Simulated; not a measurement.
The parent structure is ZnCu2SnS4 (space group I-4, No. 82; a = 5.468 Å, c = 10.935 Å). Axes: x, y, z lie along a, b, c of the conventional cell.

(Cell as relaxed with PBE.)

Levels (PAW, earlier PAW set): PBE (420 eV, no spin-orbit coupling); PBEsol (420 eV, no SOC).

Each level relaxes its own structure.

| base | PBE | PBEsol |
|---|---|---|
| volume per atom | 20.44 Å³ | 19.41 Å³ |
| lattice parameter a | 5.468 Å | 5.374 Å |

Now apply this change: uniaxial stress, 1 GPa compression along x; all other stress components relax to zero.

```csv
quantity,PBE,PBEsol
shortest interatomic distance,2.311 Å,2.268 Å
energy relative to the base (free energy F),+1.4 meV/atom,+1.2 meV/atom
```

PBE's shortest interatomic distance lies 0.0437 Å above PBEsol's (1.9 %). Neither level is exact; PBEsol is the comparison here, not a measurement.

Load acts through the strain it causes; cell and atoms are relaxed under it. Beyond what the load breaks, stability against distortions was not tested. The final runs are not spin-polarised. Gaps under 0.05 eV, about the width of the smearing, are given as zero.
